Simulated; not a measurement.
A periodic model of molten tantalum oxide (Ta16O39): The frame is taken from the liquid, at a set temperature of 2600 K (mean kinetic temperature of the stretch 2691 K), run with the CHGNet potential and a short-range wall. O atoms were pushed apart under 1.9 Å during the dynamics, to hinder bonds among them. The volume is set by the preparation, not predicted. It is a model cell: composition and starting density were chosen by hand, and all elements were melted together. Formal charges leave 2 electrons over. Levels lie close to the Fermi energy in this frame, and no moments were tried. The stretch lasted under a few ps.

```
CELL_PARAMETERS angstrom
      9.07921     0.00000     0.00000
      0.00000     9.07921     0.00000
      0.00000     0.00000     9.07921
ATOMIC_POSITIONS crystal
  Ta 0.45850 0.81288 0.60469
  Ta 0.59089 0.03055 0.21144
  Ta 0.13788 0.87829 0.76941
  Ta 0.15023 0.71348 0.37206
  Ta 0.58940 0.16113 0.55084
  Ta 0.32513 0.29176 0.26445
  Ta 0.54230 0.63723 0.31771
  Ta 0.89144 0.64524 0.02349
  Ta 0.02647 0.33019 0.77008
  Ta 0.04571 0.08728 0.47032
  Ta 0.58988 0.46895 0.78494
  Ta 0.85420 0.46461 0.48854
  Ta 0.23573 0.50735 0.95957
  Ta 0.87860 0.28789 0.14997
  Ta 0.43521 0.09751 0.90008
  Ta 0.76392 0.84884 0.71937
  O  0.43499 0.52747 0.90324
  O  0.47096 0.44199 0.22849
  O  0.66331 0.02034 0.74891
  O  0.92995 0.11589 0.31231
  O  0.38519 0.65430 0.45256
  O  0.24156 0.64899 0.20012
  O  0.23315 0.00322 0.89101
  O  0.83051 0.45189 0.70686
  O  0.68263 0.04038 0.39363
  O  0.23927 0.80758 0.59380
  O  0.26390 0.31929 0.84944
  O  0.79006 0.24963 0.55603
  O  0.42011 0.94317 0.29002
  O  0.10206 0.15575 0.67418
  O  0.93526 0.24628 0.94728
  O  0.63143 0.77820 0.21886
  O  0.98058 0.73956 0.16437
  O  0.71633 0.63413 0.84311
  O  0.43430 0.01210 0.57978
  O  0.54105 0.75295 0.76629
  O  0.94169 0.64525 0.44188
  O  0.91919 0.83305 0.87878
  O  0.69726 0.76638 0.52452
  O  0.10052 0.91140 0.31607
  O  0.98331 0.38197 0.32016
  O  0.22972 0.16414 0.38036
  O  0.53551 0.96645 0.00811
  O  0.66066 0.23498 0.17661
  O  0.94601 0.90310 0.59042
  O  0.16682 0.38427 0.10973
  O  0.78787 0.48679 0.12618
  O  0.67200 0.52088 0.39716
  O  0.48701 0.27526 0.43514
  O  0.07338 0.47354 0.59545
  O  0.52063 0.25524 0.74432
  O  0.37942 0.18029 0.10265
  O  0.49933 0.53602 0.62721
  O  0.00260 0.52946 0.90221
  O  0.19544 0.69660 0.83425
```

Method: PBE, scalar-relativistic without spin-orbit coupling (plane waves to 420 eV, PAW). Sampling: the zone centre alone; Fermi-Dirac width 0.1 eV; no spin polarisation. One k-point is coarse where levels lie close to the Fermi energy, as here: forces can move by some tenths of an eV/Å on a denser mesh.

Q: What static pressure (without the ions' kinetic part) does the frame have on this sampling and cutoff?

A: 0.67 GPa

Q: Which atoms bear the largest forces, and how large is the r.m.s. force component?

A: Ta2 (5.68 eV/Å along [-0.59, -0.68, 0.43]), Ta1 (5.34 eV/Å along [-0.09, -0.52, -0.85]), O48 (5.27 eV/Å along [0.72, -0.57, 0.40]), Ta7 (4.94 eV/Å along [-0.80, -0.39, -0.46]), Ta6 (4.87 eV/Å along [0.36, 0.66, -0.66]), Ta8 (4.55 eV/Å along [-0.91, 0.19, -0.38]), O36 (4.49 eV/Å along [-0.26, 0.76, 0.60]), Ta3 (4.44 eV/Å along [-0.83, -0.53, -0.17]). The r.m.s. component is 1.83 eV/Å.
